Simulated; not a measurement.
A computed series for SiO2: pressure series

Start from SiO2 (space group P4_12_12, No. 92).

```
SiO2
1.0
    5.08278     0.00000     0.00000
    0.00000     5.08278     0.00000
    0.00000     0.00000     7.09805
Si O
4 8
Direct
  0.29405   0.29405   0.00000
  0.79405   0.20595   0.75000
  0.20595   0.79405   0.25000
  0.70595   0.70595   0.50000
  0.24110   0.09387   0.17444
  0.74110   0.40613   0.57556
  0.25890   0.59387   0.07556
  0.75890   0.90613   0.67444
  0.90613   0.75890   0.32556
  0.40613   0.74110   0.42444
  0.59387   0.25890   0.92444
  0.09387   0.24110   0.82556
```

Cell and atoms are relaxed at each pressure.

The values are results of PBE/PAW, no spin-orbit coupling, earlier PAW set, not measurements.

Computed cases, in order: pressure −2 GPa; pressure −1 GPa; 0 GPa (base); pressure 1.8 GPa; pressure 4.2 GPa; pressure 9 GPa; pressure 18 GPa; pressure 30 GPa; pressure 45 GPa; pressure 60 GPa.

**Question.** Between which two neighbouring cases does the space group change?

**Answer.** Between pressure 30 GPa (P4_12_12 (No. 92)) and pressure 45 GPa (P4_2/mnm (No. 136)). The whole series: pressure −2 GPa: P4_12_12 (No. 92); pressure −1 GPa: P4_12_12 (No. 92); 0 GPa (base): P4_12_12 (No. 92); pressure 1.8 GPa: P4_12_12 (No. 92); pressure 4.2 GPa: P4_12_12 (No. 92); pressure 9 GPa: P4_12_12 (No. 92); pressure 18 GPa: P4_12_12 (No. 92); pressure 30 GPa: P4_12_12 (No. 92); pressure 45 GPa: P4_2/mnm (No. 136); pressure 60 GPa: P4_2/mnm (No. 136).

Load acts through the strain it causes; cell and atoms are relaxed under it. Stability against distortions was not tested. The start is alpha-cristobalite, and the cells at 45 and 60 GPa have the stishovite structure. Enthalpies of competing phases were not compared at each pressure, so the jump marks where the relaxation leaves the starting structure, not the equilibrium transition pressure. Along this pressure series the structure jumps between pressure 30 GPa and pressure 45 GPa; cells beyond that are another form of it.
